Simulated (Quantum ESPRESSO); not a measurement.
# Worked example: self-consistent single point of HfTiW4 (F-43m, 6 atoms in the cell) in Quantum ESPRESSO

Method: PBEsol, PseudoDojo standard norm-conserving (PBESOL) pseudopotentials (plane waves; Quantum ESPRESSO).

Input as run:

```fortran
&control
    calculation = 'scf'
    prefix = 'HfTiW4'
    outdir = './out'
    pseudo_dir = './'
    verbosity = 'high'
    tprnfor = .true.
    tstress = .true.
/
&system
    ibrav = 0
    nat = 6
    ntyp = 3
    ecutwfc = 85
    occupations = 'smearing'
    smearing = 'marzari-vanderbilt'
    degauss = 0.0073499
/
&electrons
    conv_thr = 1.0d-10
    mixing_beta = 0.7
/
ATOMIC_SPECIES
Hf   178.4900  Hf.upf
Ti    47.8670  Ti.upf
W    183.8400  W.upf
CELL_PARAMETERS angstrom
   0.0000000000     3.7808050000     3.7808050000
   3.7808050000     0.0000000000     3.7808050000
   3.7808050000     3.7808050000     0.0000000000
ATOMIC_POSITIONS bohr
Hf   10.7170289709   10.7170289709   10.7170289709
Ti    0.0000000000    0.0000000000    0.0000000000
W     5.3579429106    5.3579429106    5.3579429106
W     5.3579429106    8.9314290506    8.9314290506
W     8.9314290506    8.9314290506    5.3579429106
W     8.9314290506    5.3579429106    8.9314290506
K_POINTS automatic
4 4 4  1 1 1
```

Log, with long lists cut:

```
     Message from routine setup:
     using ibrav=0 with symmetry is DISCOURAGED, use correct ibrav instead
     G-vector sticks info
     --------------------
     sticks:   dense  smooth     PW     G-vecs:    dense   smooth      PW
     Sum        2395    2395    673                77233    77233   11575

     bravais-lattice index     =            0
     lattice parameter (alat)  =      10.1041  a.u.
     unit-cell volume          =     729.4230 (a.u.)^3
     number of atoms/cell      =            6
     number of atomic types    =            3
     number of electrons       =        80.00
     number of Kohn-Sham states=           48
     kinetic-energy cutoff     =      85.0000  Ry
     charge density cutoff     =     340.0000  Ry
     scf convergence threshold =      1.0E-10
     mixing beta               =       0.7000
     number of iterations used =            8  plain     mixing
     Exchange-correlation= PBESOL
                           (   1   4  10   8   0   0   0)

     crystal axes: (cart. coord. in units of alat)
               a(1) = (   0.000000   0.707107   0.707107 )
               a(2) = (   0.707107   0.000000   0.707107 )
               a(3) = (   0.707107   0.707107   0.000000 )

     reciprocal axes: (cart. coord. in units 2 pi/alat)
               b(1) = ( -0.707107  0.707107  0.707107 )
               b(2) = (  0.707107 -0.707107  0.707107 )
               b(3) = (  0.707107  0.707107 -0.707107 )

     ./Hf.upf
     Pseudo is Norm-conserving + core correction, Zval = 12.0
     Using radial grid of 1656 points,  8 beta functions with:

     ./Ti.upf
     Pseudo is Norm-conserving + core correction, Zval = 12.0
     Using radial grid of 1586 points,  6 beta functions with:

     ./W.upf
     Pseudo is Norm-conserving + core correction, Zval = 14.0
     Using radial grid of 1396 points,  8 beta functions with:

     atomic species   valence    mass     pseudopotential
   [... lines left out ...]
         5        W      tau(   5) = (   0.8839400   0.8839400   0.5302735  )
         6        W      tau(   6) = (   0.8839400   0.5302735   0.8839400  )

   Crystallographic axes

     site n.     atom                  positions (cryst. coord.)
         1        Hf     tau(   1) = (  0.7500000  0.7500000  0.7500000  )
         2        Ti     tau(   2) = (  0.0000000  0.0000000  0.0000000  )
         3        W      tau(   3) = (  0.3749600  0.3749600  0.3749600  )
         4        W      tau(   4) = (  0.8751200  0.3749600  0.3749600  )
         5        W      tau(   5) = (  0.3749600  0.3749600  0.8751200  )
         6        W      tau(   6) = (  0.3749600  0.8751200  0.3749600  )

     number of k points=    10  Marzari-Vanderbilt smearing, width (Ry)=  0.0073
                       cart. coord. in units 2pi/alat
        k(    1) = (   0.0883883   0.0883883   0.0883883), wk =   0.0625000
        k(    2) = (   0.2651650   0.2651650  -0.0883883), wk =   0.1875000
        k(    3) = (  -0.2651650  -0.2651650   0.4419417), wk =   0.1875000
   [... 7 lines left out ...]

     Dense  grid:    77233 G-vectors     FFT dimensions: (  60,  60,  60)

     Initial potential from superposition of free atoms

     starting charge      79.9950, renormalised to      80.0000
     Self-consistent Calculation

     iteration #  1     ecut=    85.00 Ry     beta= 0.70
     Davidson diagonalization with overlap

---- Real-time Memory Report at c_bands before calling an iterative solver
           180 MiB given to the printing process from OS
           148 MiB allocation reported by mallinfo(arena+hblkhd)
------------------
     ethr =  1.00E-02,  avg # of iterations =  2.4

     Threshold (ethr) on eigenvalues was too large:
     Diagonalizing with lowered threshold

     Davidson diagonalization with overlap

---- Real-time Memory Report at c_bands before calling an iterative solver
           203 MiB given to the printing process from OS
           159 MiB allocation reported by mallinfo(arena+hblkhd)
------------------
     ethr =  5.39E-04,  avg # of iterations =  4.3

     total energy              =    -837.78913081 Ry
     estimated scf accuracy    <       0.48151384 Ry

     iteration #  2     ecut=    85.00 Ry     beta= 0.70
     Davidson diagonalization with overlap

   [... lines left out ...]
------------------
     ethr =  6.02E-04,  avg # of iterations =  6.6

     total energy              =    -837.95876964 Ry
     estimated scf accuracy    <       0.54373034 Ry

   [... 13 blocks of this kind left out ...]

     iteration # 17     ecut=    85.00 Ry     beta= 0.70
     Davidson diagonalization with overlap

---- Real-time Memory Report at c_bands before calling an iterative solver
           230 MiB given to the printing process from OS
           205 MiB allocation reported by mallinfo(arena+hblkhd)
------------------
     ethr =  3.51E-13,  avg # of iterations =  5.5

     total energy              =    -838.03284245 Ry
     estimated scf accuracy    <          3.9E-10 Ry

     iteration # 18     ecut=    85.00 Ry     beta= 0.70
     Davidson diagonalization with overlap

---- Real-time Memory Report at c_bands before calling an iterative solver
           230 MiB given to the printing process from OS
           205 MiB allocation reported by mallinfo(arena+hblkhd)
------------------
     ethr =  3.51E-13,  avg # of iterations =  2.0
     End of self-consistent calculation

          k = 0.0884 0.0884 0.0884 (  9642 PWs)   bands (ev):

   -55.9666 -55.8149 -55.8103 -55.8103 -43.9051 -39.1700 -21.2564 -20.5206
   -20.5137 -20.5137 -20.2857 -20.2857 -19.7157 -19.7157 -19.6930 -19.5450
   -19.4926 -19.4926 -15.4842 -15.4838 -15.4838 -12.5133 -12.5120 -12.5120
     9.5972  11.9935  13.2854  13.3306  13.3306  14.3912  14.6263  14.6263
    15.2473  15.2473  17.1598  17.1598  17.3954  17.5396  17.5396  18.6224
    18.6521  18.6521  19.1606  19.1606  19.7712  20.1244  20.1774  20.1774

     occupation numbers
     1.0000   1.0000   1.0000   1.0000   1.0000   1.0000   1.0000   1.0000
     1.0000   1.0000   1.0000   1.0000   1.0000   1.0000   1.0000   1.0000
     1.0000   1.0000   1.0000   1.0000   1.0000   1.0000   1.0000   1.0000
     1.0000   1.0000   1.0000   1.0000   1.0000   1.0000   1.0000   1.0000
     1.0000   1.0000   1.0000   1.0000   1.0794   0.4773   0.4773   0.0000
     0.0000   0.0000   0.0000   0.0000   0.0000   0.0000   0.0000   0.0000

          k = 0.2652 0.2652-0.0884 (  9653 PWs)   bands (ev):

   -55.9457 -55.8363 -55.8103 -55.8103 -43.9052 -39.1701 -21.0830 -20.4775
   -20.4395 -20.4224 -20.2552 -20.1809 -19.9146 -19.7914 -19.7507 -19.7115
   -19.5534 -19.5151 -15.4854 -15.4835 -15.4832 -12.5160 -12.5118 -12.5106
    10.4946  12.5709  13.5092  13.7346  13.8026  13.9171  14.9567  15.1204
    15.5445  15.6687  16.4848  16.6914  16.8011  17.1002  17.1246  17.8525
    18.4725  18.6458  18.7013  18.8123  18.9772  20.0568  20.2526  20.3369

     occupation numbers
     1.0000   1.0000   1.0000   1.0000   1.0000   1.0000   1.0000   1.0000
     1.0000   1.0000   1.0000   1.0000   1.0000   1.0000   1.0000   1.0000
     1.0000   1.0000   1.0000   1.0000   1.0000   1.0000   1.0000   1.0000
     1.0000   1.0000   1.0000   1.0000   1.0000   1.0000   1.0000   1.0000
     1.0000   1.0000   1.0000   1.0000   1.0000   1.0000   1.0000   0.0000
     0.0000   0.0000   0.0000   0.0000   0.0000   0.0000   0.0000   0.0000

   [... 8 blocks of this kind left out ...]

     the Fermi energy is    17.5504 ev

!    total energy              =    -838.03284245 Ry
     estimated scf accuracy    <          3.1E-11 Ry
     smearing contrib. (-TS)   =      -0.00005820 Ry
     internal energy E=F+TS    =    -838.03278426 Ry

     The total energy is F=E-TS. E is the sum of the following terms:
     one-electron contribution =    -167.31350499 Ry
     hartree contribution      =     119.21734733 Ry
     xc contribution           =    -177.07060291 Ry
     ewald contribution        =    -612.86602368 Ry

     convergence has been achieved in  18 iterations

     Forces acting on atoms (cartesian axes, Ry/au):

     atom    1 type  1   force =     0.00000000    0.00000000    0.00000000
     atom    2 type  2   force =     0.00000000    0.00000000    0.00000000
     atom    3 type  3   force =    -0.00026416   -0.00026416   -0.00026416
     atom    4 type  3   force =    -0.00026416    0.00026416    0.00026416
     atom    5 type  3   force =     0.00026416    0.00026416   -0.00026416
     atom    6 type  3   force =     0.00026416   -0.00026416    0.00026416

     Total force =     0.000915     Total SCF correction =     0.000000

          total   stress  (Ry/bohr**3)                   (kbar)     P=      -75.14
  -0.00051077   0.00000000   0.00000000          -75.14        0.00        0.00
   0.00000000  -0.00051077   0.00000000            0.00      -75.14        0.00
   0.00000000   0.00000000  -0.00051077            0.00        0.00      -75.14

   JOB DONE.
```

The run converged in 18 iterations.

The starting cell comes from a database of computed structures (which also holds hypothetical and non-ambient phases and stackings), without a prior relaxation at this level. Spin polarisation is off. With a pressure of about -8 GPa the cell is away from its equilibrium volume at this level.

Cost on one core of a shared machine: roughly 3 min.
